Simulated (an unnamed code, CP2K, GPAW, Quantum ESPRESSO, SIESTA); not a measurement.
One structure in several programs: CuGaSe2 (P1, 8 atoms in the cell)

Self-consistent single point, at a second geometry (atoms moved at random). First geometry:

```xyz
8
Lattice="-2.7767 2.7767 5.4543 2.7767 -2.7767 5.4543 2.7767 2.7767 -5.4543" Properties=species:S:1:pos:R:3 pbc="T T T"
Ga     0.0000     0.0000     5.4543
Ga     2.7767     0.0000     2.7272
Cu     0.0000     0.0000     0.0000
Cu     0.0000     2.7767     2.7272
Se     1.3883     1.3883     6.8179
Se     1.3883    -1.3883     4.0908
Se     1.3883     1.3883     1.3636
Se    -1.3883     1.3883     4.0908
```

Second geometry:
```xyz
8
Lattice="-2.7767 2.7767 5.4543 2.7767 -2.7767 5.4543 2.7767 2.7767 -5.4543" Properties=species:S:1:pos:R:3 pbc="T T T"
Ga     0.0157    -0.0262     5.4852
Ga     2.7252     0.0272     2.6514
Cu    -0.0367    -0.0037     0.0021
Cu     0.0209     2.7927     2.7045
Se     1.3495     1.3749     6.8679
Se     1.3997    -1.3580     4.0931
Se     1.4931     1.3542     1.3711
Se    -1.4141     1.3923     4.0964
```

Shared settings, as the unnamed code writes them: kpoints.mp_grid.grid = 3 3 3; scf.occupations.method = fermi_dirac; scf.occupations.width = 0.0007 Ry. Potentials and cutoffs stand in the table.

| code | model | ΔF from the first geometry (meV/atom) | pressure (GPa) | largest force (eV/Å) | gap on the mesh (eV) | cutoff |
|---|---|---|---|---|---|---|
| Quantum ESPRESSO | PBE, PSlibrary PAW (PBE) pseudopotentials | 39.3 | 6.54 | 2.591 | 0.484 | 70 Ry |
| SIESTA | GGA PBE, numerical atomic orbitals DZP, PseudoDojo PBE standard norm-conserving potentials (rewritten from UPF to PSML) | 44.3 | 8.52 | 2.870 | 0.615 | grid 400 Ry |
| GPAW | PBE, GPAW PAW datasets PBE (gpaw-data 1.0.1) | 43.2 | 7.31 | 2.831 | 0.521 | 800 eV |
| CP2K | PBE, GPW, DZVP-MOLOPT-PBE-GTH basis, GTH-PBE potentials (POTENTIAL_UZH) | 41.6 | 7.42 | – | 0.363 | grid 600 Ry |
| unnamed code | PBE, default PAW files | 39.1 | 6.31 | 2.564 | 0.484 | default |

Size of the force on each atom (eV/Å): Sizes of forces hide their directions.

```
code                Ga1    Ga2    Cu3    Cu4    Se5    Se6    Se7    Se8
----------------  -----  -----  -----  -----  -----  -----  -----  -----
Quantum ESPRESSO  0.909  2.084  0.124  0.290  0.912  0.546  2.591  0.259
SIESTA            0.986  2.205  0.198  0.354  1.047  0.679  2.870  0.311
GPAW              0.987  2.283  0.124  0.293  1.002  0.622  2.831  0.270
unnamed           0.899  2.058  0.116  0.280  0.916  0.555  2.564  0.256
```

A dash marks a value that a program does not give, or that is left out as unsure.

Gaps are read on the mesh.

The spread over the programs that give each value: ΔF from the first geometry within 5.2 meV/atom; pressure within 2.21 GPa; largest force within 0.306 eV/Å; gap on the mesh within 0.252 eV.

SIESTA and CP2K use small atom-centred bases, whose incompleteness enters pressures, forces and empty levels differently from a plane-wave cutoff. The unnamed code's pressure is given at a fixed set of plane waves, as the other plane-wave codes print theirs; with its correction for the finite basis it is 6.36 GPa. In the pressure, SIESTA (by 1.98) lies more than 1 GPa from the median of the plane-wave programs. In the gap, SIESTA (by 0.130) and CP2K (by 0.121) lie more than 0.12 eV from the median of the plane-wave programs. In the force vectors, SIESTA (by 0.281) and GPAW (by 0.240) lie more than 0.08 eV/Å from the median of the plane-wave programs.

The starting cell has typed, rounded lattice constants, without a prior relaxation at this level. Its lattice was rescaled by a random factor within 2.5 % of one. For this run, on top of that: atoms moved at random.

Keys are those of the unnamed code.
